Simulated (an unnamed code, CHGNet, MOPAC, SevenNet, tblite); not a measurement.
Ladder of methods for the lattice constant a of antifluorite K2S

Reference value: 7.391 Å (measured, temperature not stated, no zero-point or thermal correction; as tabulated in Syrotyuk et al. (2015), arXiv:1510.06546).

Question: What do IPEA1-xTB, PM7 semi-empirical Hartree-Fock (MOPAC), CHGNet 0.3.0, SevenNet-l3i5, LDA, PBE, PBEsol, HSE06, PBE0 give, and how far is each from the reference?

Answer: 
```
level (code)                                     value (Å)  difference (%)
-----------------------------------------------  ---------  --------------
IPEA1-xTB (tblite)                                   7.651           +3.52
PM7 semi-empirical Hartree-Fock (MOPAC) (MOPAC)      7.280           -1.50
CHGNet 0.3.0 (CHGNet)                                7.468           +1.04
SevenNet-l3i5 (SevenNet)                             7.459           +0.92
LDA (unnamed code)                                         7.190           -2.72
PBE (unnamed code)                                         7.463           +0.97
PBEsol (unnamed code)                                      7.337           -0.73
HSE06 (unnamed code)                                       7.422           +0.42
PBE0 (unnamed code)                                        7.418           +0.37
```

Leaving aside IPEA1-xTB, which wrongly makes this insulator gapless: The reference's temperature isn't stated, so close values are not ranked against it. Off by more than 1.25 % (a bound picked here): PM7 semi-empirical Hartree-Fock (MOPAC) (-1.50 %), LDA (-2.72 %).

The reference has no zero-point or thermal correction, while the calculations are for a static lattice, so the differences are not the levels' errors alone. A static lattice is as a rule a little smaller than the measured one.  IPEA1-xTB: this parameter set was refitted to ionisation energies, not structures. IPEA1-xTB: this level closes the gap of the solid. IPEA1-xTB, PM7 semi-empirical Hartree-Fock (MOPAC): the run uses a supercell at the zone centre in place of a k mesh. PM7 semi-empirical Hartree-Fock (MOPAC): the method was fitted mainly to molecules. Cutoffs and k meshes differ between the levels. The unnamed code's density-functional and Hartree–Fock values are scalar-relativistic unless marked +SOC, with PAW data made under PBE.

Machine-learned potentials (CHGNet 0.3.0, SevenNet-l3i5) are trained on DFT data, which may include these solids.

Differences are worked out from the printed values.

The unnamed code is a first-principles code.
